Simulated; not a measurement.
For HfN (model structure, started from the NbAs type, I4₁md, No. 109, 4 atoms in the cell), PBEsol (PAW) gives:

| Item | Result |
|---|---|
| lattice constant a | 2.955 Å |
| c axis length | 10.734 Å |
| bulk modulus B0 | 254 GPa |
| cohesive energy | 7.71 eV/atom |

Question: What does r²SCAN (PAW) give for the same quantities?

Answer: 
- lattice constant a: 2.974 Å (increases by 0.6 %)
- lattice parameter c: 10.791 Å (goes up by 0.5 %)
- bulk modulus: 250 GPa (drops by 1.6 %)
- cohesive energy: 7.04 eV/atom (decreases by 0.67 eV/atom)

Changes are worked out from the printed values.

Unless a cell is named, each level is at its own relaxed cell (PBEsol 11.72, r²SCAN 11.93 Å³/atom).

Levels without +SOC leave out spin–orbit coupling, which shifts energies and cells of such heavy elements.

Caveats: the bulk modulus is −V dP/dV from two relaxed cells at ±2 % in volume (PBEsol, r²SCAN). The program's density-functional and Hartree–Fock values are scalar-relativistic unless marked +SOC, with PAW data made under PBE.

A model structure was made by putting elements into a prototype or built by hand; it is no filed structure, need not be a known phase, and can be a saddle point held by its symmetry.

The program is a code for electronic structure.
